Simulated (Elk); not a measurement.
**Short convergence ladders for Yb (Fm-3m, 1 atom in the cell)**

```
CELL_PARAMETERS angstrom
      0.00000     2.75370     2.75370
      2.75370     0.00000     2.75370
      2.75370     2.75370     0.00000
ATOMIC_POSITIONS crystal
  Yb 0.00000 0.00000 0.00000
```

Base method: PBE, all-electron FP-LAPW, Elk's shipped species files, APW+lo basis with extra local orbitals in Elk.

Base settings: xctype = 20; rgkmax = 8; stype = 3; swidth = 0.00367493 Ha; ngridk = 10 10 10; gmaxvr = 16 1/bohr; nxlo = 2; lorbcnd = true; lmaxi = 3.

**The width of Gaussian smearing**

In this ladder: stype = 0; ngridk = 16 16 16.

Narrow widths need finer meshes than wide ones, so the last steps can hold mesh noise.

Only quantities that move along the ladder and can be compared are tabulated; the force on the single atom is zero by symmetry.

| swidth | total energy (no entropy term) less the last step's (meV/atom) |
|---|---|
| 0.0367493 Ha | 575.37 |
| 0.0183747 Ha | 173.69 |
| 0.0110248 Ha | 64.99 |
| 0.00734986 Ha | 23.88 |
| 0.00367493 Ha | 1.56 |
| 0.00183747 Ha | 0.00 |

Widest swidth that holds the total energy (no entropy term) within 5 meV/atom of the last step, with all finer ones: 0.00367493 Ha; the step before is off by 24 meV/atom.

**The SCF threshold**

Moved along: epsengy.

The mesh stays at the base's, so the ladder's end is converged at best in this setting alone.

Only quantities that move along the ladder and can be compared are tabulated.

| epspot | free energy less the last step's (meV/atom) |
|---|---|
| 3.7e-05 Ha | -1.63 |
| 3.7e-06 Ha | -0.78 |
| 3.7e-07 Ha | -0.15 |
| 3.7e-08 Ha | -0.02 |
| 3.7e-09 Ha | 0.00 |

Coarsest epspot that holds the free energy within 1 meV/atom of the last step, with all finer ones: 3.7e-06 Ha; the step before is off by 1.6 meV/atom.

On the base run: the starting cell has typed, rounded lattice constants, without a prior relaxation at this level. Its lattice was rescaled by up to half a per cent. Spin polarisation is off. Values depend on the basis (sphere radii, cutoffs, local orbitals), which need not be converged.

Left out of this page: 2 runs of the series outside the window shown, repeating another row's setting, or not comparable; 5 runs of the series failed or unconverged.
